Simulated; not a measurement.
Consider the formation energy of TiS2 (CdI2 type, P-3m1) from the elements. Reaction: 2 S (Fddd) + Ti (hcp) → TiS2 (CdI2 type). Negative: the products are lower in energy. The value is per atom of the solid.

TiS2 (CdI2 type, P-3m1), 3 atoms in the cell; metallic (partly filled levels) with PBE; spin state with PBE: run without spin, k-point mesh 12×12×6 on the run's own vectors.
```xyz
3
Lattice="3.3591 0.0000 0.0000 -1.6796 2.9091 0.0000 0.0000 0.0000 5.5177" Properties=species:S:1:pos:R:3 pbc="T T T"
S      0.0000     1.9394     1.4289
S      1.6796     0.9697     4.0889
Ti     0.0000     0.0000     0.0000
```

S (Fddd), 32 atoms in the cell, k-point mesh 4×4×4 on the run's own vectors. Conventional cell: a = 10.3211 Å, b = 12.6924 Å, c = 24.3750 Å, α = β = γ = 90.00°.

Ti (hcp, P6₃/mmc), 2 atoms in the cell; spin state with PBE: run without spin, k-point mesh 24×24×14 on the run's own vectors. Conventional cell: a = 2.887 Å, b = 2.887 Å, c = 4.577 Å, α = 90.00°, β = 90.00°, γ = 120.00°.

Plane-wave PAW calculations with the program, its default PAW set, cutoff 420 eV, 500 eV for r2SCAN. The structures are at rest with PBE+D3(BJ); other levels are single points on them, but for the rows marked own geometry. HSE06 runs on coarser k-point meshes, mended by the PBE difference between the two meshes. Some cells are metallic or hold partly filled levels, where a hybrid on a coarse mesh is less sure. Neutral cells; Fermi-Dirac smearing of at most 0.10 eV in the solids, energies taken to zero width. The lattices are those relaxed with PBE+D3(BJ), so at other levels the solids can be strained, which adds to the spread. Larger cells are relaxed from a start prepared with the learned potential CHGNet, on a coarser mesh till forces fall under 0.03 eV/Å, which some starts already meet. A dispersion term (D3(BJ), or D4 for r2SCAN) was computed beside these levels and is taken off wherever the name lacks it. The PAW files were made for PBE and serve at the other functionals too. Space groups of crystals are read within 0.01 Å. Static lattices, no vibrational contributions. No structure search was made; lower ones may exist. The state moves with the level: TiS2 (CdI2 type) is free of partly filled levels with HSE06+D3(BJ) but metallic or partly filled with PBE.

Problem. Estimate the value that PBE+D3(BJ) returns for this input.

Solution. -1.35 eV/atom, for 2 S (Fddd) + Ti (hcp) → TiS2 (CdI2 type).

Problem. List the value at the remaining levels and say how far they part.

Solution. 
```tsv
Method	value (eV/atom)	less PBE+D3(BJ)
r2SCAN	-1.49	-0.14
r2SCAN+D4	-1.51	-0.16
HSE06+D3(BJ)	-1.48	-0.13
r2SCAN+D4 (own geometry)	-1.53	-0.18
```

The levels shown span 0.18 eV/atom, from r2SCAN+D4 (own geometry) (-1.53) to PBE+D3(BJ) (-1.35).
